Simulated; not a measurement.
Surface: alpha-Al2O3(0001), fully hydroxylated, (sqrt3 x sqrt3)R30 cell, 3 oxygen layers, lowest OH layer fixed; cell 8.3 x 8.3 Å at 120°; about 4 Å thick over its heavy atoms, 18 atoms held. Calculation: PBE-D3(BJ) (plane waves to 420 eV, PAW). k mesh 1 x 1 x 1. The slab states were run without spin polarisation. No spin-orbit coupling. Results hold for this slab, coverage and mesh. Energies are static: no zero-point or thermal part. Relaxed states are local minima reached from one prepared geometry each.

One SnCl4 a cell is brought to alpha-Al2O3(0001). Relaxed result near the molecule:

```csv
atom,x (Å),y (Å),z (Å)
H(51),-3.616,4.292,7.039
H(52),-5.894,0.229,7.018
H(53),-1.364,0.383,7.068
H(54),-1.463,4.770,6.974
Sn(a0),-3.449,1.822,9.988
Cl(a1),-3.417,4.066,9.371
Cl(a2),-5.403,0.736,9.390
Cl(a3),-3.436,1.840,12.311
Cl(a4),-1.482,0.725,9.411
```

**Question.** What is the adsorption energy against the free SnCl4 and the slab before, and how much of it is dispersion?

**Answer.** -0.57 eV (negative: bound); the D3 term gives -0.56 eV of it. Its closest contact to the surface is Cl(a1) to H(51) at 2.35 Å; this is a weak O-H...Cl contact, and no covalent bond to the surface forms, so it is physisorbed.
